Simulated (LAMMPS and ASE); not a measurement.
Interatomic potentials scored against PBE, large cores on Se, Te, I, Au, Hg on 5 thermal frames of Au (fcc), 32 atoms, from DFT MD at 480 K and 0 GPa (started from the crystal; by its diffusion the run was solid).

Reference: DFT, PBE, plane waves, the unnamed code's default PAW set, large cores on Se, Te, I, Au, Hg, run with the unnamed code on a 2x2x2 k-mesh shifted by half a step, whose own sampling error enters the misses (most for metals); rms force 0.44 eV/Å, static pressure -0.1 GPa, which carries the basis error of a finite cutoff. Potentials ran in LAMMPS and ASE. The MPtrj networks were trained on PBE and PBE+U, and their training set holds relaxations of crystals, many of these compositions among them. Potentials trained on another functional, or fitted to measurement, also carry the gap between that and the reference.

- EAM-type universal-3 set of Foiles, Baskes and Daw: classical MD, LAMMPS pair style eam, the elements' _u3.eam files (universal-3 set of Foiles, Baskes and Daw)
- CHGNet r2SCAN: CHGNet transfer-learned on r2SCAN data
- CHGNet 0.3.0: CHGNet 0.3.0, trained on MPtrj (PBE and PBE+U)
- fitted Lennard-Jones: Lennard-Jones 12-6 pair potential, with sigma and epsilon fitted to these very forces
- SevenNet-l3i5: SevenNet-l3i5, trained on MPtrj
- MEAM library.meam-Au: classical MD, LAMMPS pair style meam, file library.meam (library.meam-Au)
- SevenNet-0: SevenNet-0, trained on MPtrj
- EMT: effective-medium theory as shipped with ASE

Problem. Order EAM-type universal-3 set of Foiles, Baskes and Daw, CHGNet r2SCAN, CHGNet 0.3.0, fitted Lennard-Jones, SevenNet-l3i5 by force error, lowest first.

Solution. SevenNet-l3i5 (0.053 eV/Å), fitted Lennard-Jones (0.11 eV/Å), EAM-type universal-3 set of Foiles, Baskes and Daw (0.19 eV/Å), CHGNet 0.3.0 (0.20 eV/Å), CHGNet r2SCAN (0.34 eV/Å). The third and fourth are nearly tied.
